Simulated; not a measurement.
Subject: the energy of one form of PtS over another. The value is E(A) − E(B), in meV per atom.

A: PtS (rock salt, Fm-3m), 2 atoms in the cell; this is a structure built by hand that this text hasn't matched to a measured one, k-point mesh 12×12×12 on the run's own vectors.
```yaml
crystal:
  lattice:
    - [0.00000, 2.52438, 2.52438]
    - [2.52438, 0.00000, 2.52438]
    - [2.52438, 2.52438, 0.00000]
  atoms:
    - { symbol: Pt, position: [0.00000, 0.00000, 0.00000] }
    - { symbol: S, position: [0.50000, 0.50000, 0.50000] }
```

B: PtS (P4₂/mmc), 4 atoms in the cell, k-point mesh 10×10×6 on the run's own vectors.
```
PtS
1.0
    3.53149     0.00000     0.00000
    0.00000     3.53149     0.00000
    0.00000     0.00000     6.11239
Pt S
2 2
Cartesian
  1.76575   0.00000   3.05620
  0.00000   1.76575   0.00000
  0.00000   0.00000   4.58430
  0.00000   0.00000   1.52810
```

Computed with an electronic-structure code (plane waves, PAW), its PAW set soft_1, cutoff 420 eV, 500 eV for r2SCAN. The structures are at rest with PBE; other levels are single points on them. Neutral cells; Fermi-Dirac smearing of at most 0.05 eV in the solids, energies taken to zero width. The lattices are those relaxed with PBE, so at other levels the solids can be strained, which adds to the spread. A dispersion term (D3(BJ), or D4 for r2SCAN) was computed beside these levels and is taken off wherever the name lacks it. No zero-point or thermal terms. The runs are scalar-relativistic, without spin-orbit coupling. No phonons were computed, so the higher form may be unstable once its symmetry is let go.

Task: Predict the value from PBE.

Result: 479 meV/atom for A less B, so PtS (P4₂/mmc) (B) lies lower.

Task: How does the value move with the functional?

Result: 
```
Level   value (meV/atom)  less PBE
------  ----------------  --------
r2SCAN               508        29
```

The levels shown span 29 meV/atom, from PBE (479) to r2SCAN (508).

The program is a quantum-chemistry and plane-wave code.
